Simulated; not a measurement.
# Relaxation of the atoms of the (100) slab of KTiCu3Se4 (cut from a parent of space group no. 215; 18 atoms in the cell) at several settings

```xyz
18
Lattice="6.0800 0.0000 0.0000 0.0000 6.0800 0.0000 0.0000 0.0000 26.4867" Properties=species:S:1:pos:R:3 pbc="T T T"
K      3.0400     3.0400     8.0000
K      3.0400     3.0400    14.0800
Ti     0.0000     0.0000    11.0400
Ti     0.0000     0.0000    17.1200
Cu     3.0400     0.0000    11.0400
Cu     0.0000     0.0000     8.0000
Cu     0.0000     3.0400    11.0400
Cu     3.0400     0.0000    17.1200
Cu     0.0000     0.0000    14.0800
Cu     0.0000     3.0400    17.1200
Se     1.3667     1.3667    12.4067
Se     4.7132     4.7132    12.4067
Se     4.7132     1.3667     9.6733
Se     1.3667     4.7132     9.6733
Se     1.3667     1.3667    18.4867
Se     4.7132     4.7132    18.4867
Se     4.7132     1.3667    15.7533
Se     1.3667     4.7132    15.7533
```

Base: LDA (PW92), default PAW files made with PBE run with an electronic-structure code. Its settings: kpoints.mp_grid.grid = 3 3 1; hamiltonian.xc = lda; hamiltonian.pseudopotentials = {kind: paw} (the program's default PAW files); scf.occupations.method = cold; scf.occupations.width = 0.1 eV; efield.axis = 3; efield.dipole_correction = true.

Each line gives the change from the base single point and the result:

- atoms moved at random; relax: default → atoms; relax.f_tol: default → 0.1 eV/Å: largest force (vector length) 0.063 eV/Å; relaxation steps 17; free energy against the base single point -96.8 meV/atom.
- relax: default → atoms: largest force (vector length) 0.004 eV/Å; relaxation steps 8; free energy against the base single point -65.9 meV/atom. This run started from the symmetric positions and kept their symmetry (Cmm2), so it ended higher than the two runs whose atoms were first moved at random: it is not the slab's lowest structure.
- atoms moved at random; scf.convergence.dr2_threshold: default (1e-07 eV) → 0.001 eV; relax: default → atoms; relax.f_tol: default → 0.03 eV/Å: largest force (vector length) 0.033 eV/Å; relaxation steps 24; free energy against the base single point -102.9 meV/atom.

The starting cell comes from a database of computed structures (which also holds hypothetical and non-ambient phases and stackings), without a prior relaxation at this level. The slab is cut from that crystal, and its faces are unrelaxed in the base run. Spin polarisation is off, so a magnetic state, if there is one, cannot be reached. In the base run, forces exceed 1 eV/Å. Without a gap this mesh is coarse (it stands for a supercell whose shortest in-plane vector is 18 Å).

Keys are those of the program.
